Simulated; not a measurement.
Zinc-blende LiCl (model structure), treated with PBE (PAW).

Run with plane-wave cutoff 500 eV, 10×10×10 k mesh, gaussian smearing 0.02 eV, scalar-relativistic PAW data made under PBE.

Cell (relaxed at this level):

```xyz
2
Lattice="0.0000 2.7577 2.7577 2.7577 0.0000 2.7577 2.7577 2.7577 0.0000" Properties=species:S:1:pos:R:3 pbc="T T T"
Li     0.0000     0.0000     0.0000
Cl     1.3788     1.3788     1.3788
```

Q: Estimate the band gap that the calculation returns.

A: 
- band gap: 5.96 eV (on the SCF k mesh)

Note: the relaxation could raise the start's symmetry but not lower it, so the cell can be a saddle point.

The computed numbers hold no vibrational or temperature effects.

A model structure was made by putting elements into a prototype or built by hand; it is no filed structure, need not be a known phase, and can be a saddle point held by its symmetry.

The program is a first-principles code.
